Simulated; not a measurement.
Interstitial F in rock-salt LiF, relaxed from 2 sites or starts (void with 4F4Li nearest; split with F along <110>); at each charge the lowest end counts.

These are PBE, PAW (plane waves to 420 eV) values and carry that method's errors. Cell and caveats: 64-site cell; 2×2×2 shifted k-points; host gap 8.83 eV; charged states image-corrected; finite-size errors of tenths of an eV; flagged in the runs: for some of the defects a doubtful potential alignment.

| charge | neighbours at the lowest end (Å) | corrected energy + q E_VBM, against the first (eV) |
|---|---|---|
| +1 | F 1.67, Li 1.91, Li 1.91, Li 1.92, F 2.34, F 2.35, F 2.36 | 0.00 |
| 0 | Li 1.84, Li 1.84, Li 1.84, F 1.85, F 2.37, F 2.37, F 2.37 | 0.17 |
| −1 | Li 1.78, Li 1.78, Li 1.79, Li 1.79, F 2.28, F 2.28, F 2.29, F 2.29 | 2.14 |

Charges from +1 to −1 were run. The lines E(q) + q E_F give the stable charge, which changes above the valence-band maximum at (+1/0) at 0.17 eV; (0/−1) at 1.96 eV.
